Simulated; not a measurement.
Levels about the gap of amorphous Al₂₈O₄₅La₂ (75 atoms in a cell of 846 Å³, 3.44 g/cm³; zone centre alone, so wide bands show as single levels with stretches between that a denser mesh fills), at the geometry that PBE relaxed, where it gives 3.1 GPa on a denser mesh. The participation number counts the atoms over which a state spreads; weights are charges in smoothed Voronoi cells. The levels come from a single point, so bond lengths are those of that geometry. Method of the levels: PBE, scalar-relativistic without spin-orbit coupling. Sampling: the zone centre alone; Fermi-Dirac width 0.02 eV; no spin polarisation. At PBE the levels at the filled edge of the gap are localised (band-tail or defect states), and the nearest spread-out levels lie 4.0 eV apart at the zone centre.

A CHGNet melt-quench gave the starting glass, which DFT then relaxed. O atoms were pushed apart under 1.9 Å during the dynamics, to hinder bonds among them. The hot cell started wider than the set density and was brought back towards it in steps. It is the lowest in DFT energy of 2 quenches. It is a model cell: composition and starting density were chosen by hand, and all elements were melted together. No dispersion term was used. Its density started from a set value of 3.44 and ended at 3.44 g/cm³. The simulated quench (nominally 280 K/ps over its main leg) is rapid and tends to freeze in more defects than a deposited or slowly cooled glass has. A cell of this size samples the disorder only roughly. The volume was held where the preparation left it, at a PBE pressure of 3.1 GPa. Stress components on the final sampling reach 5.7 GPa.

| E - E(highest filled), eV | filling | participation number | largest on | weight O | weight La | weight Al |
|---|---|---|---|---|---|---|
| -0.62 | filled | 14.3 | O, 2 neighbours | 0.94 | 0.01 | 0.05 |
| -0.57 | filled | 16.3 | O, 3 neighbours | 0.94 | 0.01 | 0.05 |
| -0.48 | filled | 9.3 | O, 3 neighbours | 0.95 | 0.00 | 0.05 |
| -0.27 | filled | 5.5 | O, 3 neighbours | 0.94 | 0.00 | 0.06 |
| -0.22 | filled | 4.1 | O, 3 neighbours | 0.96 | 0.00 | 0.04 |
| -0.12 | filled | 5.5 | O, 3 neighbours | 0.95 | 0.01 | 0.04 |
| 0.00 | filled | 3.7 | O, 3 neighbours | 0.95 | 0.00 | 0.05 |
| 3.46 | empty | 50.8 | La, 7 neighbours | 0.57 | 0.09 | 0.34 |
| 3.94 | empty | 1.2 | La, 7 neighbours | 0.05 | 0.94 | 0.01 |
| 3.95 | empty | 1.1 | La, 7 neighbours | 0.04 | 0.95 | 0.01 |
| 4.01 | empty | 1.2 | La, 7 neighbours | 0.07 | 0.91 | 0.02 |
| 4.03 | empty | 1.3 | La, 7 neighbours | 0.08 | 0.89 | 0.02 |
| 4.08 | empty | 1.1 | La, 7 neighbours | 0.05 | 0.94 | 0.01 |
| 4.14 | empty | 1.2 | La, 7 neighbours | 0.06 | 0.93 | 0.01 |

Most localised among these is the empty level at +3.95 eV, on a La atom, which has 7 neighbours (O 2.30 Å, O 2.33 Å, O 2.58 Å, O 2.59 Å, O 2.61 Å, O 2.66 Å, O 2.99 Å).
